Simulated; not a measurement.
**GaSb: energy against volume**

GaSb (zinc blende, F-43m, 28.827 Å³/atom at rest, cube axes along x, y and z) under an equal strain ε along all three axes. r2SCAN in a plane-wave DFT program (PAW, default set), 500 eV, 13×13×13 Γ-centred mesh, Fermi-Dirac smearing 0.05 eV; ions are relaxed within the symmetry of each cell.

Here V stands for volume and E for E less E0.

| volume (Å³/atom) | E less E0 (meV/atom) | pressure (GPa) |
|---|---|---|
| 27.131 | 18.71 | 3.74 |
| 27.549 | 10.34 | 2.70 |
| 27.970 | 4.52 | 1.74 |
| 28.396 | 1.12 | 0.84 |
| 28.827 | 0.00 | 0.01 |
| 29.261 | 1.04 | -0.76 |
| 29.700 | 4.13 | -1.47 |
| 30.143 | 9.13 | -2.13 |
| 30.591 | 15.94 | -2.73 |
| 31.500 | ? | ? |

Q: Using the third-order Birch-Murnaghan form, a cubic in V^(-2/3), estimate the missing E at V = 31.500 from the other rows, showing the fit.

A: With u = V^(-2/3) - 0.1064, the rows have u = 0.0043532, 0.0032300, 0.0021271, 0.0010390, -0.0000346, -0.0010890, -0.0021293, -0.0031534, -0.0041639. Least squares gives E = 0.006 + 79.0·u + 953385·u² + 3621242·u³. Residuals (row less fit): -0.006, 0.010, -0.003, -0.001, -0.004, -0.006, 0.005, 0.006, -0.005; standard error 0.008 (degrees of freedom: 5). Its minimum lies at u = -0.0000414, so V0 = (0.1063586)^(-3/2) = 28.83. There d²E/du² = 1906000 and d³E/du³ = 2.173e7, so B0 = (4/9) × 28.83^(-7/3) × 1906000 × 0.160218 = 53.3 GPa (the last factor turns the table's units into GPa). At the withheld row, u = -0.0061403, so E = 0.006 + 79.0 × (-0.0061403) + 953385 × (-0.0061403)² + 3621242 × (-0.0061403)³ = 34.628 meV/atom. The calculation gives 34.58 meV/atom, 0.048 meV/atom below the prediction (0.1 % of the range of E in the table). The row lies outside the fitted rows, so this is an extrapolation. From the scatter of the fitted rows alone, a prediction at this place has a standard error of 0.031 meV/atom, so the miss is 1.5 times that.

This level leaves no gap over 0.05 eV at linear strains ε of +2 % and +3 % (30.591 and 31.500 Å³/atom), where the mesh may be coarse. Other structures, which can take over under pressure, weren't tried. Rows are the converged runs of the series near zero and its far end; series whose fitted rows scatter by over a few per cent of the range, as at a crossing or softening among them, aren't shown in this form.
